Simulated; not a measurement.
A 216-atom cell of Sb on the Si site in silicon, charge +1, off equilibrium (a step of a relaxation). All values below come from PBE, PAW (plane waves to 420 eV). Γ-point k-points, no spin polarisation. The relaxation began from host sites, with small random moves.

```
216
Lattice="16.410 0.000 0.000 0.000 16.410 0.000 0.000 0.000 16.410" Properties=species:S:1:pos:R:3 pbc="T T T"
Sb    -0.038     0.043     0.015
Si    -0.033     2.708     2.777
Si     1.404     1.323     1.350
Si     1.362     4.109     4.101
Si     2.761    -0.014     2.788
Si     2.721     2.685     0.031
Si     4.096     1.374     4.102
Si     4.109     4.106     1.362
Si    -0.004     0.004     5.463
Si    -0.008     2.732     8.203
Si     1.375     1.370     6.843
Si     1.376     4.104     9.572
Si     2.733     0.007     8.211
Si     2.732     2.735     5.479
Si     4.093     1.368     9.573
Si     4.098     4.099     6.845
Si    -0.008    -0.002    10.938
Si     0.047     2.740    13.712
Si     1.373     1.375    12.309
Si     1.367     4.108    15.050
Si     2.701     0.031    13.637
Si     2.736     2.726    10.939
Si     4.100     1.360    15.039
Si     4.100     4.107    12.300
Si     0.008     5.475    -0.002
Si    -0.009     8.206     2.736
Si     1.364     6.846     1.367
Si     1.365     9.573     4.094
Si     2.736     5.474     2.743
Si     2.737     8.210    -0.007
Si     4.100     6.838     4.111
Si     4.104     9.574     1.359
Si    -0.008     5.467     5.470
Si    -0.006     8.198     8.206
Si     1.364     6.846     6.839
Si     1.361     9.570     9.579
Si     2.734     5.461     8.204
Si     2.736     8.205     5.461
Si     4.098     6.830     9.575
Si     4.099     9.574     6.846
Si     0.004     5.477    10.944
Si    -0.003     8.199    13.681
Si     1.362     6.833    12.302
Si     1.368     9.581    15.040
Si     2.727     5.470    13.678
Si     2.736     8.197    10.944
Si     4.099     6.832    15.037
Si     4.095     9.572    12.303
Si     0.007    10.944     0.005
Si    -0.020    13.661     2.790
Si     1.371    12.301     1.362
Si     1.359    15.039     4.103
Si     2.744    10.941     2.735
Si     2.763    13.728    -0.003
Si     4.106    12.315     4.099
Si     4.109    15.049     1.369
Si    -0.004    10.939     5.462
Si     0.004    13.669     8.200
Si     1.373    12.313     6.842
Si     1.373    15.046     9.578
Si     2.733    10.947     8.210
Si     2.731    13.669     5.465
Si     4.099    12.301     9.578
Si     4.109    15.036     6.835
Si     0.008    10.938    10.943
Si     0.056    13.655    13.668
Si     1.364    12.308    12.299
Si     1.370    14.985    15.026
Si     2.742    10.935    13.678
Si     2.737    13.683    10.937
Si     4.098    12.301    15.046
Si     4.099    15.041    12.300
Si     5.474     0.000    -0.008
Si     5.468     2.744     2.736
Si     6.837     1.372     1.360
Si     6.842     4.109     4.099
Si     8.213     0.001     2.730
Si     8.199     2.741     0.003
Si     9.573     1.367     4.093
Si     9.580     4.100     1.372
Si     5.465     0.004     5.476
Si     5.469     2.740     8.198
Si     6.833     1.373     6.832
Si     6.839     4.095     9.577
Si     8.210     0.005     8.200
Si     8.201     2.742     5.474
Si     9.577     1.373     9.567
Si     9.564     4.101     6.841
Si     5.465     0.002    10.933
Si     5.478     2.733    13.678
Si     6.839     1.376    12.309
Si     6.841     4.110    15.039
Si     8.207     0.009    13.677
Si     8.210     2.740    10.935
Si     9.564     1.367    15.043
Si     9.579     4.098    12.312
Si     5.475     5.471     0.007
Si     5.473     8.213     2.734
Si     6.835     6.846     1.366
Si     6.845     9.575     4.107
Si     8.207     5.478     2.738
Si     8.197     8.205    -0.003
Si     9.576     6.845     4.105
Si     9.575     9.565     1.363
Si     5.465     5.475     5.476
Si     5.463     8.199     8.207
Si     6.839     6.843     6.830
Si     6.837     9.579     9.567
Si     8.200     5.466     8.198
Si     8.208     8.200     5.476
Si     9.579     6.841     9.577
Si     9.578     9.566     6.838
Si     5.474     5.478    10.940
Si     5.473     8.206    13.683
Si     6.830     6.839    12.313
Si     6.834     9.568    15.049
Si     8.206     5.463    13.669
Si     8.202     8.204    10.948
Si     9.572     6.843    15.049
Si     9.574     9.580    12.312
Si     5.471    10.939    -0.009
Si     5.469    13.677     2.744
Si     6.838    12.308     1.376
Si     6.838    15.049     4.096
Si     8.197    10.943     2.735
Si     8.212    13.669     0.000
Si     9.570    12.312     4.110
Si     9.569    15.051     1.366
Si     5.461    10.938     5.471
Si     5.473    13.667     8.208
Si     6.846    12.309     6.839
Si     6.829    15.043     9.576
Si     8.209    10.944     8.198
Si     8.210    13.674     5.463
Si     9.566    12.313     9.576
Si     9.567    15.035     6.839
Si     5.473    10.948    10.940
Si     5.469    13.669    13.682
Si     6.846    12.304    12.309
Si     6.836    15.049    15.049
Si     8.200    10.945    13.681
Si     8.213    13.674    10.937
Si     9.567    12.303    15.037
Si     9.565    15.044    12.312
Si    10.941     0.002     0.009
Si    10.945     2.728     2.739
Si    12.302     1.361     1.371
Si    12.310     4.105     4.094
Si    13.713     0.046     2.728
Si    13.668     2.676    -0.010
Si    15.045     1.370     4.094
Si    15.040     4.094     1.369
Si    10.944    -0.001     5.478
Si    10.940     2.735     8.214
Si    12.311     1.365     6.830
Si    12.314     4.101     9.566
Si    13.672     0.009     8.205
Si    13.671     2.727     5.471
Si    15.040     1.364     9.565
Si    15.040     4.096     6.844
Si    10.934    -0.006    10.937
Si    10.944     2.743    13.675
Si    12.312     1.369    12.300
Si    12.307     4.103    15.034
Si    13.707    -0.025    13.719
Si    13.672     2.728    10.946
Si    15.038     1.404    14.995
Si    15.051     4.104    12.308
Si    10.932     5.470     0.004
Si    10.937     8.201     2.742
Si    12.313     6.834     1.361
Si    12.305     9.567     4.109
Si    13.668     5.475     2.731
Si    13.683     8.207    -0.002
Si    15.034     6.834     4.103
Si    15.040     9.566     1.374
Si    10.943     5.472     5.462
Si    10.940     8.200     8.213
Si    12.310     6.843     6.831
Si    12.306     9.574     9.564
Si    13.682     5.470     8.211
Si    13.681     8.202     5.464
Si    15.041     6.845     9.567
Si    15.035     9.572     6.843
Si    10.934     5.476    10.939
Si    10.935     8.201    13.682
Si    12.316     6.835    12.310
Si    12.312     9.569    15.036
Si    13.682     5.464    13.674
Si    13.675     8.204    10.931
Si    15.048     6.841    15.036
Si    15.034     9.572    12.306
Si    10.934    10.937    -0.006
Si    10.947    13.680     2.738
Si    12.305    12.299     1.371
Si    12.305    15.041     4.094
Si    13.679    10.934     2.730
Si    13.637    13.678    -0.046
Si    15.049    12.302     4.099
Si    14.983    15.050     1.364
Si    10.946    10.945     5.465
Si    10.943    13.683     8.205
Si    12.304    12.299     6.839
Si    12.309    15.038     9.565
Si    13.680    10.933     8.207
Si    13.684    13.674     5.469
Si    15.038    12.300     9.575
Si    15.051    15.042     6.834
Si    10.936    10.937    10.933
Si    10.936    13.674    13.667
Si    12.315    12.313    12.309
Si    12.300    15.038    15.044
Si    13.678    10.936    13.682
Si    13.667    13.676    10.944
Si    15.036    12.309    15.048
Si    15.043    15.040    12.299
```

Question: Which atoms (counted from 1) feel the largest forces, and how much energy is released by the end of this relaxation?

Answer: 
```csv
atom,Fx,Fy,Fz,size (eV/Å)
Si3,1.32,1.82,2.60,3.44
Si200,-1.05,-1.84,1.54,2.62
Si167,-1.34,1.28,-1.19,2.20
Si68,1.22,-0.16,-1.04,1.61
Sb1,0.25,-1.10,-0.78,1.37
Si66,-1.04,-0.06,-0.12,1.05
```
Relaxation lowers the energy by 1.33 eV.
